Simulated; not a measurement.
What isotropic strain −0.60 % does to BN

Take BN (space group P6_3/mmc, No. 194; a = 2.506 Å, c = 6.615 Å; layered, stacked along the Cartesian z axis) as the base.

Now apply this change: the cell is scaled by 0.9940 in all directions, atoms relaxed at fixed cell.

Method: PBE-D3(BJ), no spin-orbit coupling. k-mesh 15×15×5 (Γ-centred); smearing 0.05 eV (Fermi–Dirac).

- Volume per atom = 8.84 Å³ (base 9.00 Å³)
- Space group = P6_3/mmc (No. 194) (base P6_3/mmc (No. 194))
- Shortest interatomic distance = 1.438 Å (base 1.447 Å)
- Energy relative to the base (free energy F) = +2.2 meV/atom
- Pressure (mean of the normal stresses, compression positive) = 4.51 GPa (base 0.00 GPa)
- Band gap = 4.24 eV (base 4.24 eV)

Cost of the whole job for the changed cell (relaxation, final SCF and bands): roughly 9 core-seconds.

Stability against distortions was not tested.
